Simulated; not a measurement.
**A computed series for SnTe: response to strain**

Consider SnTe in the rock salt structure (space group Fm-3m, No. 225; a = 6.4093 Å). Axes: x, y, z lie along the cube axes.

Strains are applied to the cell and any free atomic positions relax; under biaxial strain the out-of-plane vector relaxes too.

The values are results of PBE (PAW; 420 eV plane waves; without spin-orbit coupling), not measurements.

Candidates:
(a) biaxial strain +2.50 %, plane normal [001], relaxed out of plane
(b) biaxial strain +1.50 %, plane normal [001], relaxed out of plane
(c) biaxial strain −1.00 %, plane normal [001], relaxed out of plane
(d) biaxial strain −1.50 %, plane normal [001], relaxed out of plane
(e) biaxial strain +3.00 %, plane normal [001], relaxed out of plane

Notes on the quantities. energy relative to the base: free energy F.

Question: Order them by energy relative to the base, highest first.

Answer: (e) biaxial strain +3.00 %, plane normal [001], relaxed out of plane (+19 meV/atom), (a) biaxial strain +2.50 %, plane normal [001], relaxed out of plane (+14 meV/atom), (d) biaxial strain −1.50 %, plane normal [001], relaxed out of plane (+5.8 meV/atom), (b) biaxial strain +1.50 %, plane normal [001], relaxed out of plane (+5.1 meV/atom), (c) biaxial strain −1.00 %, plane normal [001], relaxed out of plane (+2.5 meV/atom)

Stability against distortions was not tested. The final runs are not spin-polarised.
